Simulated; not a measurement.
Start from MoSe2 in the 2H-MoS2 type structure (space group P6_3/mmc, No. 194; layered, stacked along the Cartesian z axis).

```xyz
6
Lattice="3.3049 0.0000 0.0000 -1.6525 2.8621 0.0000 0.0000 0.0000 13.0914" Properties=species:S:1:pos:R:3 pbc="T T T"
Mo     0.0000     1.9081     3.2729
Mo     1.6525     0.9540     9.8186
Se     0.0000     1.9081     8.1616
Se     1.6525     0.9540     1.6159
Se     1.6525     0.9540     4.9298
Se     0.0000     1.9081    11.4755
```

Cartesian axes are those of the cell as printed.

Method: r2SCAN+rVV10, PAW, 500 eV (no SOC), earlier PAW set.

For the base:

The pressure comes out as 0.00 GPa. The valence-band top at Γ is 0.00, -0.98, -1.03 eV. The gap character comes out as indirect, Γ → k = (0.182, 0.182, 0) in the run's primitive reciprocal basis.

The change: tensile biaxial strain of 1.12 % in the plane normal to [001], as in epitaxy on a mismatched substrate; the out-of-plane cell vector and the atoms relax.

Question: Predict the new pressure, valence-band top at Γ and gap character.

Answer: The pressure (mean of the normal stresses, compression positive) goes from zero to -1.62 GPa; the valence-band top at Γ (three highest levels, from the VBM) becomes 0.00, -0.92, -0.99 eV (base: 0.00, -0.98, -1.03 eV); the gap character changes from indirect, Γ → k = (0.182, 0.182, 0) in the run's primitive reciprocal basis to indirect, Γ → K.

Whether these cells are dynamically stable was not tested.
